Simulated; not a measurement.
A structure of (Si,Ge,Sn) alloy cell Sn7Ge2Si7 (diamond start) off equilibrium:

```yaml
crystal:
  lattice:
    - [-0.08830, 5.93972, 6.01511]
    - [5.87978, -0.02245, 5.94928]
    - [5.97960, 5.97373, -0.12230]
  atoms:
    - { symbol: Sn, position: [0.02849, 0.00185, 0.97633] }
    - { symbol: Si, position: [0.01069, 0.99899, 0.49624] }
    - { symbol: Sn, position: [0.03044, 0.48347, 0.98301] }
    - { symbol: Si, position: [0.01278, 0.48300, 0.51544] }
    - { symbol: Si, position: [0.47379, 0.00962, 0.00759] }
    - { symbol: Si, position: [0.48324, 0.99792, 0.50934] }
    - { symbol: Sn, position: [0.47736, 0.51826, 0.96804] }
    - { symbol: Sn, position: [0.46941, 0.51744, 0.52488] }
    - { symbol: Si, position: [0.13498, 0.10369, 0.15086] }
    - { symbol: Si, position: [0.13657, 0.12723, 0.60018] }
    - { symbol: Ge, position: [0.10140, 0.61396, 0.16940] }
    - { symbol: Si, position: [0.09816, 0.64954, 0.61202] }
    - { symbol: Sn, position: [0.62447, 0.10839, 0.13822] }
    - { symbol: Sn, position: [0.63110, 0.10751, 0.63494] }
    - { symbol: Sn, position: [0.62541, 0.63229, 0.12193] }
    - { symbol: Ge, position: [0.66169, 0.64683, 0.59155] }
```

Calculation: PBE (plane waves to 420 eV, PAW). No spin–orbit coupling. Its k-point mesh 4×4×4, Fermi–Dirac width 0.01 eV.

Question: What forces act on the atoms (eV/Å, in the order given), and what is the pressure?

Answer: 
| atom | Fx | Fy | Fz |
|---|---|---|---|
| Sn1 | 0.276 | 0.380 | -0.654 |
| Si2 | -0.089 | -0.085 | 0.022 |
| Sn3 | 0.684 | -0.035 | -0.336 |
| Si4 | -0.081 | -0.322 | 0.251 |
| Si5 | -0.189 | 0.566 | -0.159 |
| Si6 | -0.257 | 0.017 | 0.385 |
| Sn7 | 0.212 | 0.557 | 0.002 |
| Sn8 | -0.608 | -0.034 | 0.524 |
| Si9 | -0.346 | -0.293 | 0.294 |
| Si10 | -0.066 | 0.337 | -0.109 |
| Ge11 | -0.502 | -0.427 | 0.666 |
| Si12 | -0.088 | 0.564 | 0.206 |
| Sn13 | 0.139 | -0.436 | 0.196 |
| Sn14 | 0.474 | -0.354 | -0.074 |
| Sn15 | 0.085 | -0.107 | -0.302 |
| Ge16 | 0.355 | -0.329 | -0.912 |

Pressure: 0.35 GPa.
